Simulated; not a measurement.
A structure of hcp Zr (0 0 1) on beta Ga2O3 (1 0 0) (film strained to the substrate, started from cuts of the bulks and a machine-learned relaxation; slabs Ga16O24 and Zr8, which can lie off the formulas) off equilibrium:

```yaml
crystal:
  lattice:
    - [5.87727, 0.00000, -0.04584]
    - [0.00000, 3.08342, -0.00691]
    - [-1.74400, -1.62065, 34.76353]
  atoms:
    - { symbol: Ga, position: [0.94331, 0.14345, 0.29852] }
    - { symbol: Ga, position: [0.61539, 0.53207, 0.06355] }
    - { symbol: Ga, position: [0.43636, 0.65660, 0.32202] }
    - { symbol: Ga, position: [0.10561, 0.91707, 0.03363] }
    - { symbol: O, position: [0.23093, 0.15720, 0.32314] }
    - { symbol: O, position: [0.36154, 0.50526, 0.02869] }
    - { symbol: O, position: [0.68036, 0.15931, 0.32709] }
    - { symbol: O, position: [0.82277, 0.58566, 0.02561] }
    - { symbol: O, position: [0.64003, 0.04759, 0.09178] }
    - { symbol: O, position: [0.92903, 0.62653, 0.26790] }
    - { symbol: Ga, position: [0.13775, 0.52095, 0.12215] }
    - { symbol: Ga, position: [0.42783, 0.10862, 0.23566] }
    - { symbol: Ga, position: [0.63415, 0.06327, 0.14888] }
    - { symbol: Ga, position: [0.93946, 0.59571, 0.21214] }
    - { symbol: O, position: [0.42628, 0.55931, 0.14691] }
    - { symbol: O, position: [0.14282, 0.09411, 0.20914] }
    - { symbol: O, position: [0.87922, 0.55709, 0.15186] }
    - { symbol: O, position: [0.69027, 0.09055, 0.20585] }
    - { symbol: O, position: [0.44274, 0.62486, 0.26503] }
    - { symbol: O, position: [0.13125, 0.00116, 0.09041] }
    - { symbol: Ga, position: [0.57427, 0.30830, 0.64507] }
    - { symbol: Ga, position: [0.22812, 0.70455, 0.40929] }
    - { symbol: Ga, position: [0.08231, 0.91025, 0.67327] }
    - { symbol: Ga, position: [0.73511, 0.19206, 0.38590] }
    - { symbol: O, position: [0.83696, 0.35049, 0.67828] }
    - { symbol: O, position: [0.94046, 0.69135, 0.38473] }
    - { symbol: O, position: [0.37291, 0.23880, 0.68396] }
    - { symbol: O, position: [0.49130, 0.68887, 0.38081] }
    - { symbol: O, position: [0.24328, 0.22138, 0.43990] }
    - { symbol: O, position: [0.54326, 0.79282, 0.61672] }
    - { symbol: Ga, position: [0.74776, 0.73948, 0.47232] }
    - { symbol: Ga, position: [0.03926, 0.32644, 0.58519] }
    - { symbol: Ga, position: [0.23696, 0.25109, 0.49565] }
    - { symbol: Ga, position: [0.54229, 0.78177, 0.55920] }
    - { symbol: O, position: [0.03286, 0.75306, 0.49885] }
    - { symbol: O, position: [0.75056, 0.28566, 0.56065] }
    - { symbol: O, position: [0.48497, 0.75619, 0.50201] }
    - { symbol: O, position: [0.29922, 0.28768, 0.55605] }
    - { symbol: O, position: [0.04978, 0.84459, 0.61688] }
    - { symbol: O, position: [0.73068, 0.22328, 0.44293] }
    - { symbol: Zr, position: [0.90667, 0.48526, 0.74323] }
    - { symbol: Zr, position: [0.41222, 0.06034, 0.74316] }
    - { symbol: Zr, position: [0.67471, 0.59625, 0.81640] }
    - { symbol: Zr, position: [0.17430, 0.06005, 0.81547] }
    - { symbol: Zr, position: [0.04527, 0.64210, 0.89195] }
    - { symbol: Zr, position: [0.54242, 0.11186, 0.89206] }
    - { symbol: Zr, position: [0.80237, 0.68533, 0.96430] }
    - { symbol: Zr, position: [0.30819, 0.29277, 0.96599] }
```

These are PBE (plane waves to 420 eV, PAW) values and carry that method's errors. Scalar-relativistic, without spin–orbit coupling; the runs are not spin-polarised. Its k-point mesh 5×8×1, Fermi–Dirac width 0.05 eV.

What forces act on the atoms (eV/Å, in the order given), and what is the pressure?


```tsv
atom	Fx	Fy	Fz
Ga1	-0.001	-0.002	-0.292
Ga2	-0.081	0.010	-0.595
Ga3	0.043	-0.002	-0.115
Ga4	0.261	0.374	-0.623
O5	0.015	-0.002	0.175
O6	-0.437	-0.409	0.277
O7	-0.060	0.000	0.151
O8	0.098	-0.240	0.393
O9	0.073	0.030	0.374
O10	-0.072	0.000	0.235
Ga11	0.070	-0.025	0.007
Ga12	0.011	-0.004	-0.185
Ga13	-0.036	-0.024	-0.310
Ga14	-0.054	-0.006	-0.337
O15	-0.099	-0.007	0.229
O16	0.034	-0.003	0.044
O17	0.045	0.021	0.173
O18	-0.002	-0.009	0.080
O19	0.069	-0.005	0.231
O20	-0.200	0.134	-0.331
Ga21	0.170	0.004	0.638
Ga22	0.011	0.000	0.298
Ga23	-0.511	-0.212	0.955
Ga24	-0.033	-0.004	0.102
O25	0.457	0.330	-0.375
O26	-0.002	-0.002	-0.172
O27	-0.036	0.310	-0.529
O28	0.065	0.001	-0.150
O29	0.082	-0.002	-0.239
O30	-0.123	-0.011	-0.428
Ga31	-0.014	0.003	0.174
Ga32	-0.044	-0.036	0.040
Ga33	0.059	0.008	0.344
Ga34	0.048	0.022	0.315
O35	-0.023	-0.002	-0.034
O36	0.114	-0.007	-0.202
O37	0.010	0.003	-0.069
O38	-0.052	-0.004	-0.183
O39	0.261	-0.104	0.233
O40	-0.063	-0.001	-0.228
Zr41	0.500	0.059	-0.457
Zr42	-0.491	-0.344	-0.337
Zr43	-0.053	-0.077	0.116
Zr44	0.008	0.174	0.327
Zr45	-0.023	-0.080	-0.239
Zr46	-0.050	0.097	-0.150
Zr47	0.556	0.097	0.384
Zr48	-0.498	-0.052	0.283
```

Pressure: 1.44 GPa.
